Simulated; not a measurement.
System: cubic perovskite RbCdF3. Method: PBEsol-D3(BJ) (PAW).

Numerical settings: plane-wave cutoff 520 eV, 8×8×8 k mesh, Fermi–Dirac smearing 0.01 eV, scalar-relativistic PAW data made under PBE.

Computed at the level's own relaxed cell.

Q: What does this level give for the smallest direct gap on the k points sampled, bulk modulus B0 and lattice constant a?

A: 
- smallest direct gap on the k points sampled = 4.81 eV
- bulk modulus B0 = 66.3 GPa
- lattice constant a = 4.379 Å

Note: the relaxation could not lower the start's symmetry, so the cell can be a saddle point above a distorted one.

Spin–orbit coupling is not included.
